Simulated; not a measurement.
An input (r2SCAN (plane waves to 500 eV, PAW, without spin-orbit coupling)):

Input:
```yaml
crystal:
  lattice:
    - [0, 4.5254755486, 4.5254755486]
    - [4.5254755486, 0, 4.5254755486]
    - [4.5254755486, 4.5254755486, 0]
  atoms:
    - { symbol: N, position: [0.0064683244, -0.0034522558, -0.0034394849] }
    - { symbol: N, position: [-0.0109282453, 0.0025814562, 0.5014803645] }
    - { symbol: N, position: [-0.0021195628, 0.5009107353, 0.0010642973] }
    - { symbol: N, position: [0.0032985545, 0.5000492808, 0.4976271633] }
    - { symbol: N, position: [0.5036118993, -0.0081553051, -0.0010915882] }
    - { symbol: N, position: [0.5047025191, -0.0040233531, 0.4997642456] }
    - { symbol: N, position: [0.4949926714, 0.4992126611, 0.0004407458] }
    - { symbol: N, position: [0.5026928056, 0.4990542771, 0.4968916734] }
    - { symbol: Zr, position: [0.2496121878, 0.2425754896, 0.2558637853] }
    - { symbol: Hf, position: [0.2534250982, 0.245980766, 0.7532007198] }
    - { symbol: Hf, position: [0.2514111339, 0.7503380193, 0.2455485348] }
    - { symbol: Hf, position: [0.2462192364, 0.752689374, 0.7489177864] }
    - { symbol: Hf, position: [0.7559776985, 0.2479898187, 0.2490612014] }
    - { symbol: Hf, position: [0.7530258342, 0.2544273926, 0.7443819338] }
    - { symbol: Hf, position: [0.7555031397, 0.7415912242, 0.24911287] }
    - { symbol: Hf, position: [0.750313945, 0.7508174708, 0.745066976] }
basis: { ecutwfc: 500, ecutrho_ratio: 4, xc_grid: 4, fft_grid_basis: typed }
kpoints: { mp_grid: { grid: [7, 7, 7] } }
hamiltonian:
  xc: r2scan
  dispersion: none
  pseudopotentials: { kind: paw }
scf: { occupations: { method: fermi_dirac, width: 0.05 }, convergence: { dr2_threshold: 0.0000000016 } }
relax: { f_tol: 0.02, max_steps: 45 }
output: { forces: true, stress: true }
checkpoint: { write: state.ck, write_every: 1000 }
```

**Question.** Which symmetry and how many k-points will the program report, and about how many plane waves at Γ?

**Answer.** Space group P1 (ITA 1) with 1 operations, k-points 172 of 343, and 4693 plane waves at Γ.

**Question.** And the final pressure?

**Answer.** 1.54 GPa (compression positive).

In so small a cell the defect repeats every few ångströms: this is an ordered compound, not a dilute defect. The final runs are not spin-polarised. The cell was made from HfN in the rock salt structure (space group Fm-3m, No. 225) by this change: Zr on a Hf site. The defect cell is not spin-polarised.
